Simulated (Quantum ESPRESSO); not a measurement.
# Short convergence ladders for TiC (I4mm, 2 atoms in the cell)

```
CELL_PARAMETERS angstrom
      0.00000     2.15850     2.15850
      2.15850     0.00000     2.15850
      2.15850     2.15850     0.00000
ATOMIC_POSITIONS crystal
  Ti 0.01158 0.01158 0.98842
  C  0.50000 0.50000 0.50000
```

Base method: PBE, GBRV 1.5 ultrasoft (PBE) pseudopotentials (plane waves; Quantum ESPRESSO).

Base settings: ecutwfc = 50 Ry; ecutrho = 400 Ry; occupations = smearing; smearing = fd; degauss = 0.0073499 Ry; potentials = {Ti: ti_pbe_v1.4.uspp.F.UPF, C: c_pbe_v1.2.uspp.F.UPF}; K_POINTS = automatic 5 5 5 0 0 0; conv_thr = 1e-11 Ry.

The count of work is k-points × plane waves × bands × iterations; it is no time. 

**The cutoff for other potential files**

Level: DFT, PBE, plane waves, PSlibrary ultrasoft (PBE, semicore) pseudopotentials.

In this ladder: pseudopotentials = {Ti: Ti.pbe-spn-rrkjus_psl.1.0.0.UPF, C: C.pbe-n-rrkjus_psl.1.0.0.UPF}. Moved along: ecutrho.

The second cell is the first with its lattice scaled by 0.98.

The mesh stays at the base's, so the ladder's end is converged at best in this setting alone.

Only quantities that move along the ladder and can be compared are tabulated.

```csv
ecutwfc,free energy less the last step's (meV/atom),energy of the compressed cell less the first (meV/atom),pressure (GPa),largest difference of a force vector from the last step's (eV/Å),count of work / last
27 Ry,1097.19,-26.48,-73.07,0.169,0.11
33 Ry,285.33,47.41,-18.36,0.052,0.15
42 Ry,50.52,47.25,1.28,0.000,0.21
51 Ry,21.17,48.33,3.71,0.000,0.27
60 Ry,11.58,48.27,3.95,0.002,0.33
72 Ry,4.91,47.84,4.10,0.000,0.43
90 Ry,1.41,47.95,4.34,0.000,0.66
120 Ry,0.00,47.95,4.36,0.000,1.0
```

Coarsest ecutwfc that holds the forces within 0.01 eV/Å of the last step, with all finer ones: 42 Ry, at 0.21 of the last step's count of work; the step before is off by 0.052 eV/Å.

Coarsest ecutwfc that holds the free energy within 2 meV/atom: not settled: the last two steps still differ by 1.4 meV/atom, over half the tolerance, so the ladder does not show it.

Coarsest ecutwfc that holds the energy of the compressed cell less the first within 0.2 meV/atom of the last step, with all finer ones: 72 Ry, at 0.43 of the last step's count of work; the step before is off by 0.33 meV/atom.

At the lowest cutoff the pressure lies 77.4 GPa under the last step's, the usual sign of Pulay stress in an incomplete plane-wave basis.

**The density cutoff**

The second cell is the first with its lattice scaled by 0.98.

The mesh stays at the base's, so the ladder's end is converged at best in this setting alone.

Only quantities that move along the ladder and can be compared are tabulated.

| ecutrho | free energy less the last step's (meV/atom) | energy of the compressed cell less the first (meV/atom) | pressure (GPa) | largest difference of a force vector from the last step's (eV/Å) |
|---|---|---|---|---|
| 100 Ry | -83.51 | 44.15 | 9.43 | 0.015 |
| 150 Ry | -0.41 | 43.10 | 3.45 | 0.000 |
| 200 Ry | -0.07 | 43.51 | 3.30 | 0.000 |
| 250 Ry | 0.09 | 43.49 | 3.27 | 0.000 |
| 300 Ry | 0.07 | 43.50 | 3.26 | 0.000 |
| 400 Ry | 0.01 | 43.50 | 3.27 | 0.000 |
| 500 Ry | -0.01 | 43.50 | 3.27 | 0.000 |
| 600 Ry | 0.00 | 43.49 | 3.27 | 0.000 |
| 800 Ry | 0.00 | 43.49 | 3.27 | 0.000 |

Coarsest ecutrho that holds the forces within 0.005 eV/Å of the last step, with all finer ones: 150 Ry; the step before is off by 0.015 eV/Å.

Coarsest ecutrho that holds the pressure within 0.05 GPa of the last step, with all finer ones: 200 Ry; the step before is off by 0.18 GPa.

Coarsest ecutrho that holds the free energy within 5 meV/atom of the last step, with all finer ones: 150 Ry; the step before is off by 84 meV/atom.

The energy difference between the two cells stays within 1 meV/atom of the last step's from 100 Ry on, the total only from 150 Ry on: much of the error is common to both cells and cancels.

On the base run: the starting cell has typed, rounded lattice constants, without a prior relaxation at this level. Its lattice was rescaled by up to half a per cent. One atom was moved a little off its site on purpose. Spin polarisation is off. In the base run, with a pressure of about 3 GPa the cell is away from its equilibrium volume at this level. Without a gap this mesh is coarse (it stands for a supercell whose shortest vector is 15 Å).
